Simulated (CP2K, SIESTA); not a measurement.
A CP2K input for a self-consistent single point of a (001) slab of CsCaCl3 (cut from a parent of space group no. 1; 5 atoms in the cell) (DFT PBE, GPW, DZVP-MOLOPT-SR-GTH basis, GTH-PBE potentials (GTH_POTENTIALS)):

```
&GLOBAL
  PROJECT bulk
  RUN_TYPE ENERGY_FORCE
  PRINT_LEVEL MEDIUM
&END GLOBAL
&FORCE_EVAL
  METHOD Quickstep
  STRESS_TENSOR ANALYTICAL
  &DFT
    BASIS_SET_FILE_NAME BASIS_MOLOPT
    POTENTIAL_FILE_NAME GTH_POTENTIALS
    &QS
      METHOD GPW
      EPS_DEFAULT 1E-11
    &END QS
    &MGRID
      CUTOFF 500
      REL_CUTOFF 50
      NGRIDS 5
    &END MGRID
    &SCF
      SCF_GUESS ATOMIC
      EPS_SCF 1E-6
      MAX_SCF 100
      ADDED_MOS 8
      &DIAGONALIZATION
        ALGORITHM STANDARD
      &END DIAGONALIZATION
      &MIXING
        METHOD BROYDEN_MIXING
        ALPHA 0.3
        NBUFFER 8
        BETA 1
      &END MIXING
      &SMEAR ON
        METHOD GAUSSIAN
        SIGMA [eV] 0.272
      &END SMEAR
    &END SCF
    &KPOINTS
      SCHEME MONKHORST-PACK 4 4 1
      GAMMA_CENTERED T
    &END KPOINTS
    &XC
      &XC_FUNCTIONAL PBE
      &END XC_FUNCTIONAL
    &END XC
    &PRINT
      &MO
        EIGENVALUES T
        OCCUPATION_NUMBERS T
        NDIGITS 8
        FILENAME mo
        &EACH
          QS_SCF 0
        &END EACH
        ADD_LAST NUMERIC
      &END MO
      &MULLIKEN ON
      &END MULLIKEN
    &END PRINT
  &END DFT
  &SUBSYS
    &CELL
      A 5.23105700 0.00000000 0.00000000
      B 0.00052000 5.23201300 0.00000000
      C 0.00000000 0.00000000 18.72180000
      PERIODIC XYZ
    &END CELL
    &COORD
      Cs       0.01558613     5.18624858    10.72180636
      Ca       2.62848330     2.55352580     8.00939198
      Cl       2.64487143     2.54575626    10.71939125
      Cl       2.61875207     5.17042174     7.99999364
      Cl       0.01316926     2.55342639     8.01860311
    &END COORD
    &KIND Cs
      BASIS_SET DZVP-MOLOPT-SR-GTH-q9
      POTENTIAL GTH-PBE-q9
    &END KIND
    &KIND Ca
      BASIS_SET DZVP-MOLOPT-SR-GTH-q10
      POTENTIAL GTH-PBE-q10
    &END KIND
    &KIND Cl
      BASIS_SET DZVP-MOLOPT-SR-GTH-q7
      POTENTIAL GTH-PBE-q7
    &END KIND
  &END SUBSYS
  &PRINT
    &FORCES ON
    &END FORCES
    &STRESS_TENSOR ON
    &END STRESS_TENSOR
  &END PRINT
&END FORCE_EVAL
```

Task: Write the same calculation as an input for SIESTA.

Result: One input that does it (others would too):

```
# files in the folder: Cs.psml Ca.psml Cl.psml (PseudoDojo PBE standard)
SystemName  CaCsCl3
SystemLabel siesta

NumberOfAtoms                5
NumberOfSpecies              3
%block ChemicalSpeciesLabel
  1 55 Cs
  2 20 Ca
  3 17 Cl
%endblock ChemicalSpeciesLabel
LatticeConstant              1.0 Bohr
%block LatticeVectors
     9.885265072    0.000000000    0.000000000
     0.000982658    9.887071650    0.000000000
     0.000000000    0.000000000   35.379074560
%endblock LatticeVectors
AtomicCoordinatesFormat      Fractional
%block AtomicCoordinatesAndAtomicSpecies
     0.002881000    0.991253000    0.572691000  1
     0.502428000    0.488058000    0.427811000  2
     0.505561000    0.486573000    0.572562000  3
     0.500518000    0.988228000    0.427309000  3
     0.002469000    0.488039000    0.428303000  3
%endblock AtomicCoordinatesAndAtomicSpecies

XC.functional                GGA
XC.authors                   PBE
PAO.BasisSize                DZP
PAO.EnergyShift              0.01 Ry
MeshCutoff                   300 Ry
%block kgrid.MonkhorstPack
    4   0   0  0.0
    0   4   0  0.0
    0   0   1  0.0
%endblock kgrid.MonkhorstPack
OccupationFunction           MP
OccupationMPOrder            0
ElectronicTemperature        0.272 eV

MaxSCFIterations             150
SCF.Mixer.Method             Broyden
SCF.Mixer.Weight             0.1
SCF.Mixer.History            6
SCF.DM.Tolerance             1.0E-04
Diag.ParallelOverK           true
WriteForces                  true
Charge.Mulliken              end
```

Basis, cutoffs, solver keys and any potentials are the target program's own. This input uses DFT, GGA PBE, numerical atomic orbitals DZP, PseudoDojo PBE standard norm-conserving potentials (rewritten from UPF to PSML).

The starting cell comes from a database of computed structures (which also holds hypothetical and non-ambient phases and stackings), without a prior relaxation at this level. The slab is cut from that crystal, and its faces are unrelaxed. Its lattice was rescaled in the plane by a random factor within 2.5 % of one. For this run, on top of that: lattice scaled in the plane by 0.98.
